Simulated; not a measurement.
# A computed series for TlBr: response to strain

The reference is TlBr in the CsCl type structure (space group Pm-3m, No. 221).

```
CELL_PARAMETERS angstrom
      3.91453     0.00000     0.00000
      0.00000     3.91453     0.00000
      0.00000     0.00000     3.91453
ATOMIC_POSITIONS crystal
  Tl 0.00000 0.00000 0.00000
  Br 0.50000 0.50000 0.50000
```

Cartesian axes are those of the cell as printed.

Strains are applied to the cell and any free atomic positions relax; under biaxial strain the out-of-plane vector relaxes too.

Level of theory: PBEsol/PAW, without spin-orbit coupling.

```json
[
 {"variant": "base", "smallest direct gap": "1.59 eV", "electron mass": "0.14 mₑ along k, 0.20 mₑ across (at X)", "volume per atom": "29.99 Å³"},
 {"variant": "biaxial strain −2.50 %, plane normal [001], relaxed out of plane", "smallest direct gap": "1.46 eV", "electron mass": "–", "volume per atom": "29.17 Å³"},
 {"variant": "biaxial strain −1.50 %, plane normal [001], relaxed out of plane", "smallest direct gap": "1.51 eV", "electron mass": "0.13 mₑ along k, 0.20 mₑ across (at X)", "volume per atom": "29.49 Å³"},
 {"variant": "biaxial strain −0.50 %, plane normal [001], relaxed out of plane", "smallest direct gap": "1.56 eV", "electron mass": "0.13 mₑ along k, 0.20 mₑ across (at X)", "volume per atom": "29.82 Å³"},
 {"variant": "biaxial strain +0.50 %, plane normal [001], relaxed out of plane", "smallest direct gap": "1.59 eV", "electron mass": "0.14 mₑ along k, 0.20 mₑ across (at X)", "volume per atom": "30.16 Å³"},
 {"variant": "biaxial strain +1.00 %, plane normal [001], relaxed out of plane", "smallest direct gap": "1.59 eV", "electron mass": "0.14 mₑ along k, 0.21 mₑ across (at X)", "volume per atom": "30.34 Å³"},
 {"variant": "biaxial strain +1.50 %, plane normal [001], relaxed out of plane", "smallest direct gap": "1.59 eV", "electron mass": "0.14 mₑ along k, 0.21 mₑ across (at X)", "volume per atom": "30.52 Å³"},
 {"variant": "biaxial strain +2.00 %, plane normal [001], relaxed out of plane", "smallest direct gap": "1.59 eV", "electron mass": "0.14 mₑ along k, 0.21 mₑ across (at X)", "volume per atom": "?"},
 {"variant": "biaxial strain +2.50 %, plane normal [001], relaxed out of plane", "smallest direct gap": "1.59 eV", "electron mass": "0.14 mₑ along k, 0.21 mₑ across (at X)", "volume per atom": "30.89 Å³"},
 {"variant": "biaxial strain +3.00 %, plane normal [001], relaxed out of plane", "smallest direct gap": "1.60 eV", "electron mass": "0.14 mₑ along k, 0.21 mₑ across (at X)", "volume per atom": "31.08 Å³"}
]
```

Problem. Complete the table.

Solution. 
- biaxial strain +2.00 %, plane normal [001], relaxed out of plane, volume per atom: 30.70 Å³

Spin-orbit coupling, missing from the scalar runs, can matter with Tl. Effective masses come from finite differences of ±0.01 Å⁻¹. Along k means along the line from Γ to the band edge. X stands for any of the cubic cell's three X points, which strain makes unequal: the conduction band edge lies at an in-plane one under compression and at the one along the plane normal (Z of the tetragonal cell) under tension. No phonon test of stability was made.
